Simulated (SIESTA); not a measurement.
Input and output of a self-consistent single point for KPO₄ (I-42d, 12 atoms in the cell) (SIESTA)

Method of the run: GGA PBEsol, numerical atomic orbitals DZP, PseudoDojo PBEsol standard norm-conserving potentials (rewritten from UPF to PSML) (SIESTA).

Input:

```
# files in the folder: K.psml P.psml O.psml (PseudoDojo PBEsol standard)
SystemName  KPO4
SystemLabel KPO4

NumberOfAtoms                12
NumberOfSpecies              3
%block ChemicalSpeciesLabel
  1 19 K
  2 15 P
  3 8 O
%endblock ChemicalSpeciesLabel
LatticeConstant              1.0 Ang
%block LatticeVectors
    -4.137230000    4.137230000    3.489080000
     4.137230000   -4.137230000    3.489080000
     4.137230000    4.137230000   -3.489080000
%endblock LatticeVectors
AtomicCoordinatesFormat      ScaledCartesian
%block AtomicCoordinatesAndAtomicSpecies
     0.000000000    0.000000000    3.489080000  1
     4.137230000    0.000000000    1.744540000  1
     0.000000000    0.000000000    0.000000000  2
    -0.000000000    4.137230000    1.744540000  2
     3.568112641    3.152817494   -2.426724922  3
     3.152817494    4.706347359    2.426724922  3
     0.569117359    0.984412506    1.062355078  3
     0.984412506   -0.569117359    5.915804922  3
    -0.569117359    5.121642506    0.682184922  3
    -0.984412506    3.568112641    2.806895078  3
     0.569117359    3.152817494    0.682184922  3
     0.984412506    4.706347359    2.806895078  3
%endblock AtomicCoordinatesAndAtomicSpecies

XC.functional                GGA
XC.authors                   PBEsol
PAO.BasisSize                DZP
PAO.EnergyShift              0.01 Ry
MeshCutoff                   400 Ry
%block kgrid.MonkhorstPack
    3   0   0  0.0
    0   3   0  0.0
    0   0   3  0.0
%endblock kgrid.MonkhorstPack
OccupationFunction           FD
ElectronicTemperature        1160.45 K

MaxSCFIterations             150
SCF.Mixer.Method             Pulay
SCF.Mixer.Weight             0.2
SCF.Mixer.History            6
SCF.DM.Tolerance             1.0E-04
Diag.ParallelOverK           true
WriteForces                  true
```

Output (repeated stretches shortened):

```
reinit: Reading from file input.fdf

reinit: System Name: KPO4
reinit: System Label: KPO4

coor:   Atomic-coordinates input format  =     Cartesian coordinates
coor:                                          (in units of alat)

siesta: Atomic coordinates (Bohr) and species
siesta:      0.00000   0.00000   6.59341  1        1
siesta:      7.81823   0.00000   3.29670  1        2
siesta:      0.00000   0.00000   0.00000  2        3
siesta:     -0.00000   7.81823   3.29670  2        4
siesta:      6.74276   5.95796  -4.58585  3        5
siesta:      5.95796   8.89371   4.58585  3        6
siesta:      1.07548   1.86027   2.00756  3        7
siesta:      1.86027  -1.07548  11.17925  3        8
siesta:     -1.07548   9.67850   1.28914  3        9
siesta:     -1.86027   6.74276   5.30426  3       10
siesta:      1.07548   5.95796   1.28914  3       11
siesta:      1.86027   8.89371   5.30426  3       12

siesta: System type = bulk

initatomlists: Number of atoms, orbitals, and projectors:     12   148   176

siesta: ******************** Simulation parameters ****************************
redata: Spin configuration                          = none
redata: Time-Reversal Symmetry                      = T
redata: Number of Atomic Species                    =        3
redata: Mesh Cutoff                                 =   400.0000 Ry
redata: Net charge of the system                    =     0.0000 |e|
redata: Min. number of SCF Iter                     =        0
redata: Max. number of SCF Iter                     =      150
redata: SCF convergence failure will abort job
redata: SCF mix quantity                            = Hamiltonian
redata: Mix DM or H after convergence               =   F
redata: Recompute H after scf cycle                 =   F
redata: Mix DM in first SCF step                    =   T
redata: No kicks to SCF
redata: DM Mixing Weight for Kicks                  =     0.5000
   [... lines left out ...]
diag: Parallel distribution                         =     1 x     1
diag: Used triangular part                          = Lower
diag: Absolute tolerance                            =  0.100E-15
diag: Orthogonalization factor                      =  0.100E-05
diag: Memory factor                                 =  1.0000

superc: Internal auxiliary supercell:     5 x     5 x     5  =     125
superc: Number of atoms, orbitals, and projectors:   1500  18500  22000

                        Single-point calculation

superc: Internal auxiliary supercell:     5 x     5 x     5  =     125
superc: Number of atoms, orbitals, and projectors:   1500  18500  22000

outcell: Unit cell vectors (Ang):
       -4.137230    4.137230    3.489080
        4.137230   -4.137230    3.489080
        4.137230    4.137230   -3.489080

outcell: Cell vector modules (Ang)   :    6.812270    6.812270    6.812270
outcell: Cell angles (23,13,12) (deg):    105.2080    105.2080    118.3823
outcell: Cell volume (Ang**3)        :    238.8858
new_DM -- step:     1
Initializing Density Matrix...

Attempting to read DM from file... Failed...
DM filled with atomic data:

InitMesh: MESH = 72 x 72 x 72 = 373248
InitMesh: Mesh cutoff (required, used) =   400.000   418.521 Ry

stepf: Fermi-Dirac step function
        iscf     Eharris(eV)        E_KS(eV)     FreeEng(eV)     dDmax    Ef(eV) dHmax(eV)
   scf:    1    -5578.629787    -5586.286589    -5586.395056  1.657465 -7.524217  3.427819
   scf:    2    -5591.613790    -5589.261282    -5589.377070  0.032376 -6.991965  1.800687
   scf:    3    -5590.535205    -5590.224459    -5590.360196  0.034956 -6.448964  0.905036
   scf:    4    -5590.220745    -5590.230798    -5590.396104  0.022484 -6.420386  0.212418
   scf:    5    -5590.221271    -5590.228773    -5590.397455  0.005530 -6.367427  0.110714
   scf:    6    -5590.230265    -5590.230227    -5590.397540  0.003346 -6.346817  0.091661
   scf:    7    -5590.233465    -5590.232119    -5590.399191  0.002305 -6.345014  0.029137
   scf:    8    -5590.232550    -5590.232399    -5590.399383  0.001154 -6.344175  0.015351
   scf:    9    -5590.232529    -5590.232464    -5590.399388  0.000109 -6.343537  0.010864
   scf:   10    -5590.232697    -5590.232582    -5590.399394  0.000299 -6.341560  0.000325
   scf:   11    -5590.232512    -5590.232547    -5590.399394  0.000018 -6.341478  0.000183
SCF Convergence by DM+H criterion
max |DM_out - DM_in|         :     0.0000179816
max |H_out - H_in|      (eV) :     0.0001834539
SCF cycle converged after 11 iterations

Using DM_out to compute the final energy and forces

siesta: E_KS(eV) =            -5590.2325

siesta: E_KS - E_eggbox =     -5590.2325

siesta: Atomic forces (eV/Ang):
     1   -0.000008   -0.000005   -0.000057
     2   -0.000005   -0.000008   -0.000057
     3    0.000117   -0.000392    0.001004
     4   -0.000392    0.000117    0.001004
     5   -0.221640   -0.475866    0.315123
     6   -0.475917    0.221492   -0.315391
     7    0.221283    0.476049    0.314679
     8    0.475851   -0.220949   -0.315356
     9   -0.220949    0.475851   -0.315356
    10   -0.475866   -0.221640    0.315123
    11    0.221492   -0.475917   -0.315391
    12    0.476049    0.221284    0.314679
   Tot    0.000015    0.000015    0.000006
   Max    0.476049
   Res    0.288600    sqrt( Sum f_i^2 / 3N )
   Max    0.476049    constrained

Stress tensor Voigt[x,y,z,yz,xz,xy] (kbar):        7.31        7.31       -1.84        0.01        0.01        0.01
(Free)E + p*V (eV/cell)    -5591.0348
Target enthalpy (eV/cell)    -5590.3994

siesta: Program's energy decomposition (eV):
siesta: Ebs     =     -1187.826435
siesta: Eions   =      9100.047925
siesta: Ena     =      1990.031179
siesta: Ekin    =      3100.499134
siesta: Enl     =      -268.304750
siesta: Eso     =         0.000000
siesta: Edftu   =         0.000000
siesta: DEna    =        36.007451
siesta: DUscf   =         3.215432
siesta: DUext   =         0.000000
siesta: Ex      =     -1249.144752
siesta: Ec      =      -102.488315
siesta: Exc     =     -1351.633067
siesta: Eharris =     -5590.232512
siesta: Etot    =     -5590.232547
siesta: FreeEng =     -5590.399394

siesta: Atomic forces (eV/Ang):
siesta:      1   -0.000008   -0.000005   -0.000057
siesta:      2   -0.000005   -0.000008   -0.000057
siesta:      3    0.000117   -0.000392    0.001004
siesta:      4   -0.000392    0.000117    0.001004
siesta:      5   -0.221640   -0.475866    0.315123
siesta:      6   -0.475917    0.221492   -0.315391
siesta:      7    0.221283    0.476049    0.314679
siesta:      8    0.475851   -0.220949   -0.315356
siesta:      9   -0.220949    0.475851   -0.315356
siesta:     10   -0.475866   -0.221640    0.315123
siesta:     11    0.221492   -0.475917   -0.315391
siesta:     12    0.476049    0.221284    0.314679
siesta: ----------------------------------------
siesta:    Tot    0.000015    0.000015    0.000006

siesta: Stress tensor (static) (eV/Ang**3):
siesta:     0.004565    0.000006    0.000004
siesta:     0.000006    0.004565    0.000004
siesta:     0.000004    0.000004   -0.001151

siesta: Cell volume =        238.885753 Ang**3

siesta: Pressure (static):
siesta:                Solid            Molecule  Units
siesta:          -0.00002897         -0.00001519  Ry/Bohr**3
siesta:          -0.00265976         -0.00139509  eV/Ang**3
siesta:          -4.26140974         -2.23517859  kBar
```

The run converged in 11 iterations. It was done without spin polarisation. This KPO₄ has the framework of KH₂PO₄ without its hydrogen, which leaves the oxygen two electrons per formula unit short of O²⁻. A magnetic state may therefore lie lower in energy, and none was tried.

The starting cell comes from a database of computed structures (which also holds hypothetical and non-ambient phases and stackings), without a prior relaxation at this level. Values carry the incompleteness of an atom-centred basis.

Cost on one core of a shared machine: roughly 50 s.
